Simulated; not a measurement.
Start from SnSe in the GeS type structure (space group Pnma, No. 62; a = 11.230 Å, b = 4.112 Å, c = 4.236 Å).

One thing is altered: O takes the place of Se on all its sites; the structure is relaxed again.

Levels (PAW, earlier PAW set): PBEsol-D3(BJ) (420 eV, spin-orbit coupling left out); PBEsol+SOC (420 eV, spin-orbit coupling included).

The geometry is relaxed with PBEsol-D3(BJ).

- PBEsol-D3(BJ) valence-band top at Γ: 0.00, -1.82, -2.25 eV
- PBEsol-D3(BJ) lowest conduction level above the VBM at special points: Z 1.92 eV; T 1.99 eV; U 2.01 eV; Y 2.06 eV
- PBEsol-D3(BJ) gap character: indirect, Γ → Y–Γ (25 % along)
- PBEsol-D3(BJ) electron mass: 0.43 mₑ along a, 0.15 mₑ along b, 0.60 mₑ along c (off the special points)

With PBEsol+SOC at the same geometry, the valence-band top at Γ (three highest Kramers pairs, from the VBM) stays 0.00, -1.82, -2.25 eV; the lowest conduction level above the VBM at special points changes from Z 1.92 eV; T 1.99 eV; U 2.01 eV; Y 2.06 eV to Z 1.91 eV; T 1.97 eV; U 2.00 eV; Y 2.04 eV; the gap character is still indirect, Γ → Y–Γ (25 % along); the electron mass remains 0.43 mₑ along a, 0.15 mₑ along b, 0.60 mₑ along c (off the special points).

Single points use the geometry relaxed with PBEsol-D3(BJ). Differences between runs with and without spin-orbit coupling are approximate. Effective masses come from finite differences of ±0.01 Å⁻¹. Stability against distortions was not tested. As relaxed here, SnO is a hypothetical phase, not in the database extracts checked. SnO changed shape or symmetry markedly on relaxing and may have left the parent's structure type. The D3 term's C6 switches between coordination references near this geometry, which can add small steps to energies.
